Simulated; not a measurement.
Base system: Mg$_{2}$Sn (space group Fm-3m, No. 225; a = 6.746 Å).

Now apply this change: cell and atoms relaxed at a pressure of 9 GPa.

Levels (PAW): PBEsol (420 eV, without spin-orbit coupling); r2SCAN (500 eV, no SOC).

The geometry is relaxed with PBEsol.

| Quantity | Result |
|---|---|
| PBEsol band gap | zero |
| PBEsol gap character | absent |
| PBEsol pressure | 9.0 GPa |

### Question
What does r2SCAN give at this geometry for the band gap, electron mass, gap character and pressure?

### Answer
The band gap becomes 0.25 eV (PBEsol: zero); the electron mass comes out as 0.59 mₑ along k, 0.18 mₑ across (off the special points); the gap character goes from absent to indirect, Γ → X; the pressure rises by 1.0 GPa to 10.0 GPa.

Single points use the geometry relaxed with PBEsol. Their cutoffs differ, which shifts pressures a little. Load acts through the strain it causes; cell and atoms are relaxed under it. Effective masses come from finite differences of ±0.01 Å⁻¹. Along k means along the line from Γ to the band edge. Whether these cells are dynamically stable was not tested. Competing high-pressure phases were not computed.
